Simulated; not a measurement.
(AlAs)6/(InP)6 zinc blende (001) superlattice on AlAs

A (001) superlattice of 6 double layers of AlAs and 6 of InP (both in the zinc blende type), in-plane lattice that of AlAs; the cell holds Al6As6In6P6; its two interfaces are unlike, and offsets are their mean. Offsets are the edge of InP less that of AlAs.

Values marked by level come from PBE (plane waves to 420 eV, PAW); HSE06 (plane waves to 420 eV, PAW). Geometries and values that name no level are of the first. No spin–orbit coupling; PBE gaps are too small against experiment. Its k-point mesh 6×6×1, Fermi–Dirac width 0.01 eV. HSE06 ran on meshes of its own (5×5×4, 5×5×3); its edges and gaps are taken over the mesh and over extra points off it, mostly where PBE has its edges.

The period comes out as 35.73 Å and the in-plane lattice vector is 4.051 Å. The strain of bulk InP held on this lattice, in plane and along the normal is -3.85 %, then +3.97 %, the PBE gap of the superlattice over the mesh and listed points off it comes out as 0.82 eV and the valence offset, InP less AlAs (PBE) is +0.28 eV. The conduction offset, InP less AlAs (PBE) is -0.73 eV, the alignment (PBE) comes out as type I (straddling) and the valence offset, InP less AlAs (HSE06 edges on the PBE line-up) is +0.31 eV. The conduction offset, InP less AlAs (HSE06 edges on the PBE line-up) is -0.56 eV and the alignment (HSE06 edges on the PBE line-up) comes out as type I (straddling).

```xyz
24
Lattice="4.0512 0.0000 0.0000 0.0000 4.0512 0.0000 0.0000 0.0000 35.7339" Properties=species:S:1:pos:R:3 pbc="T T T"
Al     0.0000     0.0000    -0.0313
As     2.0256     0.0000     1.3971
Al     2.0256     2.0256     2.8260
As     0.0000     2.0256     4.2571
Al     0.0000     0.0000     5.6876
As     2.0256     0.0000     7.1182
Al     2.0256     2.0256     8.5489
As     0.0000     2.0256     9.9794
Al     0.0000     0.0000    11.4105
As     2.0256     0.0000    12.8419
Al     2.0256     2.0256    14.2756
As     0.0000     2.0256    15.6829
In     0.0000     0.0000    17.3550
P      2.0256     0.0000    18.9022
In     2.0256     2.0256    20.4524
P      0.0000     2.0256    22.0006
In     0.0000     0.0000    23.5490
P      2.0256     0.0000    25.0972
In     2.0256     2.0256    26.6452
P      0.0000     2.0256    28.1934
In     0.0000     0.0000    29.7412
P      2.0256     0.0000    31.2890
In     2.0256     2.0256    32.8349
P      0.0000     2.0256    34.4017
```
